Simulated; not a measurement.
Starting geometry of a relaxation of a model of amorphous Si₂₄O₄₇H₂, as a machine-learned potential (CHGNet) left it. It is a model cell: composition and starting density were chosen by hand, and all elements were melted together. Formal charges leave 4 electrons over.

```yaml
crystal:
  lattice:
    - [10.27644, 0.00000, 0.00000]
    - [0.00000, 10.27644, 0.00000]
    - [0.00000, 0.00000, 10.27644]
  atoms:
    - { symbol: Si, position: [0.95461, 0.63259, 0.08319] }
    - { symbol: Si, position: [0.99950, 0.52015, 0.80188] }
    - { symbol: Si, position: [0.78421, 0.04505, 0.31374] }
    - { symbol: Si, position: [0.31563, 0.93819, 0.53577] }
    - { symbol: Si, position: [0.81282, 0.38317, 0.13544] }
    - { symbol: Si, position: [0.39839, 0.22855, 0.46140] }
    - { symbol: Si, position: [0.56621, 0.21186, 0.20562] }
    - { symbol: Si, position: [0.76633, 0.92915, 0.72914] }
    - { symbol: Si, position: [0.29203, 0.49684, 0.41659] }
    - { symbol: Si, position: [0.26799, 0.92359, 0.82094] }
    - { symbol: Si, position: [0.14890, 0.04041, 0.38381] }
    - { symbol: Si, position: [0.35310, 0.71285, 0.99051] }
    - { symbol: Si, position: [0.58876, 0.69855, 0.80608] }
    - { symbol: Si, position: [0.73107, 0.44204, 0.72521] }
    - { symbol: Si, position: [0.16223, 0.30479, 0.91494] }
    - { symbol: Si, position: [0.79514, 0.77533, 0.47525] }
    - { symbol: Si, position: [0.49813, 0.70710, 0.51528] }
    - { symbol: Si, position: [0.21173, 0.49044, 0.12713] }
    - { symbol: Si, position: [0.00539, 0.55535, 0.50689] }
    - { symbol: Si, position: [0.40882, 0.14541, 0.94160] }
    - { symbol: Si, position: [0.94747, 0.27345, 0.38350] }
    - { symbol: Si, position: [0.59071, 0.16673, 0.70383] }
    - { symbol: Si, position: [0.01813, 0.03943, 0.87032] }
    - { symbol: Si, position: [0.99624, 0.93103, 0.14954] }
    - { symbol: O, position: [0.47655, 0.25513, 0.32925] }
    - { symbol: O, position: [0.41552, 0.83820, 0.46810] }
    - { symbol: O, position: [0.08005, 0.18093, 0.39329] }
    - { symbol: O, position: [0.12883, 0.43115, 0.82556] }
    - { symbol: O, position: [0.49961, 0.70291, 0.67364] }
    - { symbol: O, position: [0.29403, 0.47034, 0.26052] }
    - { symbol: O, position: [0.68233, 0.04538, 0.65807] }
    - { symbol: O, position: [0.71991, 0.48429, 0.57226] }
    - { symbol: O, position: [0.15591, 0.56834, 0.45466] }
    - { symbol: O, position: [0.01322, 0.59222, 0.66148] }
    - { symbol: O, position: [0.31031, 0.25575, 0.88366] }
    - { symbol: O, position: [0.87300, 0.00467, 0.81940] }
    - { symbol: O, position: [0.66223, 0.30126, 0.74016] }
    - { symbol: O, position: [0.97564, 0.62206, 0.92404] }
    - { symbol: O, position: [0.31397, 0.08317, 0.43664] }
    - { symbol: O, position: [0.88286, 0.03423, 0.18949] }
    - { symbol: O, position: [0.11981, 0.96133, 0.25072] }
    - { symbol: O, position: [0.83078, 0.83532, 0.61863] }
    - { symbol: O, position: [0.67129, 0.56363, 0.80688] }
    - { symbol: O, position: [0.66643, 0.33244, 0.17783] }
    - { symbol: O, position: [0.82810, 0.54272, 0.12498] }
    - { symbol: O, position: [0.16536, 0.34916, 0.06849] }
    - { symbol: O, position: [0.08245, 0.57624, 0.15843] }
    - { symbol: O, position: [0.90514, 0.66292, 0.44050] }
    - { symbol: O, position: [0.52482, 0.12239, 0.83900] }
    - { symbol: O, position: [0.30225, 0.56368, 0.01926] }
    - { symbol: O, position: [0.50178, 0.69245, 0.93656] }
    - { symbol: O, position: [0.67638, 0.83175, 0.81698] }
    - { symbol: O, position: [0.82894, 0.16694, 0.41082] }
    - { symbol: O, position: [0.46974, 0.18185, 0.08345] }
    - { symbol: O, position: [0.35255, 0.95408, 0.68686] }
    - { symbol: O, position: [0.32747, 0.00795, 0.94300] }
    - { symbol: O, position: [0.94145, 0.78192, 0.13907] }
    - { symbol: O, position: [0.64628, 0.71929, 0.46139] }
    - { symbol: O, position: [0.26910, 0.77139, 0.86444] }
    - { symbol: O, position: [0.87663, 0.42133, 0.78389] }
    - { symbol: O, position: [0.05204, 0.19399, 0.88430] }
    - { symbol: O, position: [0.48679, 0.19421, 0.58573] }
    - { symbol: O, position: [0.64157, 0.07944, 0.25288] }
    - { symbol: O, position: [0.12383, 0.97068, 0.77478] }
    - { symbol: O, position: [0.15926, 0.92813, 0.49894] }
    - { symbol: O, position: [0.79481, 0.90293, 0.38012] }
    - { symbol: O, position: [0.96359, 0.40001, 0.47959] }
    - { symbol: O, position: [0.92290, 0.32895, 0.23771] }
    - { symbol: O, position: [0.30288, 0.35170, 0.48762] }
    - { symbol: O, position: [0.04810, 0.97210, 0.00900] }
    - { symbol: O, position: [0.41976, 0.58183, 0.45760] }
    - { symbol: H, position: [0.70964, 0.41356, 0.51066] }
    - { symbol: H, position: [0.84004, 0.32327, 0.01009] }
```

These are PBE, scalar-relativistic without spin-orbit coupling (plane waves to 420 eV, PAW) values and carry that method's errors. Sampling: the zone centre alone; Fermi-Dirac width 0.02 eV; no spin polarisation. The cell is held.

Bonds are counted up to Si-Si 2.60 Å, Si-O 1.98 Å, Si-H 1.70 Å, O-O 1.58 Å, O-H 1.16 Å, H-H 0.90 Å. Two cations that share two anions don't count as bonded, nor two that share one unless they lie closer than Si-Si 2.38 Å.

Q: What does the relaxation do?

A: The energy falls by 8 meV/atom in 16 steps, and the largest force component goes from 2.48 to 0.023 eV/Å. The calculation finished and met its thresholds. Stress components of up to 2.9 GPa stay. Mean coordination at one set of cut-offs (metal atoms count anions alone where O, N, F or Cl are present): Si 3.96 to 3.96, O 2.02 to 2.02, H 1.00 to 1.00. A later run seeded with moments lost them.

Q: Which 6 atoms move most, and how (Å, apart from the cell's own change and a common shift)?

A: 
| atom | dx | dy | dz |
|---|---|---|---|
| H72 | 0.45 | 0.32 | 0.04 |
| O43 | -0.25 | -0.15 | 0.11 |
| Si12 | -0.07 | 0.11 | 0.24 |
| O37 | 0.12 | -0.07 | -0.19 |
| O51 | -0.06 | 0.19 | 0.06 |
| O32 | -0.01 | 0.18 | 0.10 |
